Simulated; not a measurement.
A structure of (Si,Sn) alloy cell Sn3Si5 (diamond start) off equilibrium:

```
CELL_PARAMETERS angstrom
     -6.25154     6.24918     5.93173
      6.25364    -6.24842     5.93314
      5.53757     5.53498    -5.93160
ATOMIC_POSITIONS crystal
  Sn 0.95939 0.19684 0.74119
  Si 0.98087 0.54046 0.49487
  Si 0.99653 0.75088 0.24597
  Si 0.25275 0.99996 0.74971
  Si 0.01130 0.97617 0.98345
  Sn 0.23007 0.20015 0.49804
  Sn 0.20864 0.50119 0.26761
  Sn 0.44307 0.74364 0.75549
  Si 0.23533 0.78845 0.01118
  Si 0.49426 0.01228 0.50503
  Si 0.53434 0.24042 0.25370
  Si 0.78607 0.49915 0.75261
  Sn 0.50125 0.46459 0.02412
  Si 0.77455 0.73445 0.50539
  Sn 0.70501 0.94663 0.24023
  Si 0.74380 0.26194 0.99064
  Sn 0.24847 0.54175 0.97963
  Si 0.21088 0.77049 0.75589
  Si 0.25163 0.96496 0.49838
  Si 0.50982 0.21661 0.99754
  Sn 0.28596 0.24824 0.22740
  Sn 0.55145 0.52120 0.75416
  Sn 0.55279 0.79050 0.50867
  Sn 0.80418 0.04666 0.01147
  Si 0.48914 0.00642 0.26013
  Si 0.73787 0.25590 0.74530
  Si 0.75101 0.49769 0.50103
  Si 0.00004 0.75457 0.00525
  Si 0.77446 0.73881 0.26702
  Si 0.01544 0.97549 0.74478
  Sn 0.00774 0.30837 0.49532
  Si 0.96294 0.51544 0.23937
```

The numbers are results of PBE (plane waves to 420 eV, PAW), not measurements. Scalar-relativistic, without spin–orbit coupling. Its k-point mesh 3×3×3, Fermi–Dirac width 0.01 eV.

Problem. What forces act on the atoms (eV/Å, in the order given), and what is the pressure?

Solution. 
```csv
atom,Fx,Fy,Fz
Sn1,0.335,-0.541,0.766
Si2,0.152,-0.202,-0.028
Si3,0.100,0.157,-0.061
Si4,0.001,0.090,-0.177
Si5,-0.099,0.135,0.103
Sn6,0.326,-0.366,1.510
Sn7,-0.832,0.502,0.845
Sn8,-0.866,0.958,0.928
Si9,0.161,-0.127,0.019
Si10,0.117,-0.081,0.051
Si11,-0.039,-0.008,-0.037
Si12,0.095,0.021,0.016
Sn13,0.041,-0.790,0.823
Si14,-0.219,0.145,0.187
Sn15,0.198,-0.096,0.865
Si16,0.243,-0.108,-0.030
Sn17,-0.513,0.823,-0.852
Si18,0.192,-0.145,0.021
Si19,-0.008,-0.104,-0.016
Si20,-0.014,0.042,0.049
Sn21,0.810,-0.050,-0.807
Sn22,0.378,-0.342,-1.510
Sn23,0.522,-0.321,-0.771
Sn24,0.085,-0.180,-0.866
Si25,0.104,-0.241,0.030
Si26,0.092,-0.110,-0.041
Si27,-0.088,0.005,0.182
Si28,-0.171,-0.118,0.058
Si29,-0.132,0.097,-0.115
Si30,-0.151,0.236,-0.182
Sn31,-0.949,0.872,-0.934
Si32,0.130,-0.154,-0.023
```

Pressure: -1.41 GPa.
